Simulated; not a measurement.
**A computed series for ZrN: point defects**

Consider an 8-atom supercell of ZrN in the rock salt structure (space group Fm-3m, No. 225; a = 4.586 Å) at its relaxed geometry.

One neutral defect a cell, atoms relaxed at fixed cell.

Level of theory: Kohn–Sham DFT with the r2SCAN functional, run with PAW and 500 eV plane waves, no spin-orbit coupling.

| variant | largest displacement of a host atom from its site in the perfect cell | pressure |
|---|---|---|
| perfect supercell | – | -0.1 GPa |
| N interstitial (started 1.99 Å from the nearest host atom), symmetric start | 0.25 Å | 33.7 GPa |
| N vacancy | 0.00 Å | 0.0 GPa |
| H interstitial (started 1.99 Å from the nearest host atom) | 0.14 Å | 7.3 GPa |
| Zr interstitial (started 1.79 Å from the nearest host atom) | 0.34 Å | 82.2 GPa |

The cell is small, so the values are those of an ordered compound at a high defect concentration; dilute-limit values will differ. Defects with a symmetric start kept the site's symmetry and may sit on a saddle; the others started slightly shaken. The final runs are not spin-polarised. An odd electron count without spin: Zr4N5, ZrN, Zr4N3 and Zr4HN4.
